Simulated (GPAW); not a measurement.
**Sensitivity of a calculation on FeS2 (Pa-3, 12 atoms in the cell) to its settings**

```yaml
crystal:
  lattice:
    - [5.31587, 0.00000, 0.00000]
    - [0.00000, 5.31587, 0.00000]
    - [0.00000, 0.00000, 5.31587]
  atoms:
    - { symbol: Fe, position: [0.00000, 0.50000, 0.50000] }
    - { symbol: Fe, position: [0.50000, 0.50000, 0.00000] }
    - { symbol: Fe, position: [0.50000, 0.00000, 0.50000] }
    - { symbol: Fe, position: [0.00000, 0.00000, 0.00000] }
    - { symbol: S, position: [0.38538, 0.11462, 0.88538] }
    - { symbol: S, position: [0.61462, 0.88538, 0.11462] }
    - { symbol: S, position: [0.11462, 0.88538, 0.38538] }
    - { symbol: S, position: [0.88538, 0.11462, 0.61462] }
    - { symbol: S, position: [0.88538, 0.38538, 0.11462] }
    - { symbol: S, position: [0.11462, 0.61462, 0.88538] }
    - { symbol: S, position: [0.61462, 0.61462, 0.61462] }
    - { symbol: S, position: [0.38538, 0.38538, 0.38538] }
```

Base run A: PBE, LCAO dzp, GPAW PAW datasets PBE (gpaw-data 1.0.1) (GPAW 25.7.0), self-consistent single point.

Its settings: mode = lcao; h = 0.18 Å; basis = dzp; xc = PBE; kpts = 3 3 3; mesh shift (steps) = 0 0 0; occupations.name = methfessel-paxton; occupations.width = 0.05 eV; occupations.order = 0; convergence.density = 1e-05 e/electron; convergence.energy = 1e-05 eV/electron; symmetry.symmorphic = false; symmetry.tolerance = 0.0005; maxiter = 150.

The starting cell comes from a database of computed structures (which also holds hypothetical and non-ambient phases and stackings), without a prior relaxation at this level. Its lattice was rescaled by a random factor within 2.5 % of one. Values carry the incompleteness of an atom-centred basis.

ΔF is the free energy per atom less that of run A. A dash stands where there is no value to compare (another energy zero or no entropy term, no result, no spin, no clean gap, or a mesh too coarse for one). Total energies depend on the potentials, the functional and any Hubbard or dispersion term, so they are compared only between runs that share all of them.

Run A gave: largest force (eV/Å) 0.914; gap on the mesh (eV) 0.657; k-points 4.

Runs:
- B: occupations.width: 0.05 eV → 0.2 eV
- C: kpts: 3 3 3 → 2 2 2
- D: occupations.name: methfessel-paxton → marzari-vanderbilt; occupations.width: 0.05 eV → 0.3 eV; occupations.order: 0 → default
- E: xc: PBE → vdW-DF-cx (libvdwxc) [vdW-DF-cx, LCAO dzp]
- F: lattice scaled by 0.97; h: 0.18 Å → 0.232 Å
- G: h: 0.18 Å → 0.255 Å
- H: h: 0.18 Å → 0.14 Å
- I: symmetry.symmorphic: false → default
- J: convergence.density: 1e-05 e/electron → 0.0001 e/electron; convergence.energy: 1e-05 eV/electron → 0.0005 eV/electron; convergence.eigenstates: default → 4e-08

**Question.** What does run C change against A?

**Answer.** The free energy rises by 8.3 meV/atom, the largest force goes from 0.914 to 1.073 eV/Å and the gap on the mesh goes from 0.657 to 0.638 eV.

**Question.** What does run E change against A?

**Answer.** The largest force goes from 0.914 to 1.003 eV/Å and the gap on the mesh hardly changes (0.657 to 0.649 eV).

```
run  ΔF (meV/atom)  largest force (eV/Å)  gap on the mesh (eV)  k-points
---  -------------  --------------------  --------------------  --------
A             0.00                 0.914                 0.657         4
B            -0.02                 0.918                 0.658         4
C              8.3                 1.073                 0.638         4
D             15.3                 0.944                     –         4
E                –                 1.003                 0.649         4
F            212.5                 1.135                 0.660         4
G            159.8                 0.713                 0.656         4
H            -21.9                 0.843                 0.657         4
I             0.00                 0.914                 0.657         6
J             0.00                 0.919                 0.657         4
```
